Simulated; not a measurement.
```
Hf8S15O
1.0
    7.09509     0.00000    -5.57727
   -3.54754     6.14453     0.00000
    7.09509     0.00000     5.57727
Hf O S
8 1 15
Direct
  0.99952   0.01419   0.00841
  0.99952   0.49375   0.00841
  0.24876   0.99980   0.25083
  0.23599   0.49170   0.24740
  0.49539   0.99793   0.50244
  0.49539   0.49990   0.50244
  0.74874   0.00013   0.75152
  0.75079   0.50261   0.75444
  0.01169   0.33270   0.15372
  0.94995   0.83290   0.21585
  0.19701   0.33258   0.46402
  0.19701   0.82846   0.46402
  0.45124   0.33416   0.71708
  0.45036   0.83366   0.71696
  0.70319   0.33405   0.96902
  0.70319   0.83816   0.96902
  0.79410   0.16749   0.53808
  0.79410   0.66470   0.53808
  0.04526   0.16398   0.78271
  0.04611   0.67086   0.79562
  0.29937   0.16425   0.03679
  0.29937   0.67191   0.03679
  0.54572   0.16763   0.28953
  0.53819   0.66252   0.28685
```

Spin-polarised, with starting moments of sign Hf+ Hf+ Hf0 Hf+ Hf0 Hf0 Hf0 Hf0 O+ S0 S0 S0 S0 S0 S0 S0 S0 S0 S0 S0 S0 S0 S0 S0.

The values are results of PBEsol-D3(BJ) (PAW; 420 eV plane waves; no spin-orbit coupling), earlier PAW set, not measurements. Γ-centred 4×4×4 mesh, Fermi–Dirac width 0.01 eV. The atoms were relaxed with the cell held at the lattice of relaxed HfS₂; positive pressure means compression.

### Question
Predict the gap of the supercell and pressure.

### Answer
```json
{
 "gap_of_the_supercell": "0.65 eV",
 "pressure": "-0.8 GPa"
}
```

The cell is small, so the values are those of an ordered compound at a high defect concentration; dilute-limit values will differ. The defect started on the symmetric site and kept its symmetry, so it may sit on a saddle. With Hf present, leaving out spin-orbit coupling can change the band edges. Seeded moments were not kept for O on a S site. The cell was made from HfS₂ in the CdI2 type structure (space group P-3m1, No. 164; layered, stacked along the Cartesian z axis) by this change: O on a S site. The defect cell is spin-polarised and ends with 0.0 μB.
